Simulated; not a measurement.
The reference is C in the diamond structure (space group Fd-3m, No. 227; a = 3.572 Å). Axes: x, y, z lie along the cube axes.

Computed with PBE, spin-orbit coupling left out, earlier PAW set.

Before the change:

- Valley order: a point along ⟨100⟩, about 1.2 Å⁻¹ from Γ 4.13 eV
- Smallest direct gap: 5.58 eV

Now apply this change: uniaxial stress, 8 GPa tension along z, with the cell and atoms free to relax against it.

Q: Predict the new secant Young's modulus along z.

A: The secant Young's modulus along z amounts to 1000 GPa.

Q: Estimate the effect on the valley order.

A: The valley order (the lowest conduction-band minima on the path, energy above the VBM, named in the base's zone) becomes a point along [100], about 1.3 Å⁻¹ from Γ 4.01 eV; a point along [001], about 1.3 Å⁻¹ from Γ 4.21 eV (base: a point along ⟨100⟩, about 1.2 Å⁻¹ from Γ 4.13 eV).

Q: Estimate the effect on the smallest direct gap.

A: The smallest direct gap shrinks by 0.095 eV (5.58 eV → 5.49 eV).

Load acts through the strain it causes; cell and atoms are relaxed under it. Gaps are read on the SCF mesh and a high-symmetry path. Beyond what the load breaks, stability against distortions was not tested.
